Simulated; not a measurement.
Step by step: formation energy of AgAu (P4/mmm) from the elements

This concerns the formation energy of AgAu (P4/mmm) from the elements. Reaction: Au (fcc) + Ag (fcc) → AgAu (P4/mmm). Negative: the products are lower in energy. The value is per atom of the solid.

AgAu (P4/mmm), 2 atoms in the cell, strained: lattice held at the given values; this is a structure built by hand that this text hasn't matched to a measured one. Conventional cell: a = 3.0012 Å, b = 3.0012 Å, c = 3.9337 Å, α = 90.00°, β = 90.00°, γ = 90.00°.

Method: PAW, neutral cells at 0 K with nuclei at rest, on structures from PBE. The program runs with its PAW set soft_1. Other levels take these structures. The lattices are those relaxed with PBE or held as stated, so at other levels the solids can be strained, which adds to the spread. A dispersion term (D3(BJ), or D4 for r2SCAN) was computed beside these levels and is taken off wherever the name lacks it. The runs are scalar-relativistic, without spin-orbit coupling.

Total energies of the cells in eV, at zero smearing width. They compare only within one column; the weights balance every element.

```csv
cell,atoms,weight,PBE,RPBE
AgAu (P4/mmm),2,+1,-20741.92539,-20764.11534
Au (fcc),1,−1,-13151.21181,-13165.42766
Ag (fcc),1,−1,-7590.61499,-7598.59630
```

PBE: (-20741.92539) − (-13151.21181) − (-7590.61499) = -0.099 eV; dividing by 2 atoms gives -0.05 eV/atom.

RPBE: (-20764.11534) − (-13165.42766) − (-7598.59630) = -0.091 eV; dividing by 2 atoms gives -0.05 eV/atom.

What follows from the PBE value: A formula unit of AgAu has 2 atoms, so it forms with -0.0493 × 2 = -0.099 eV.
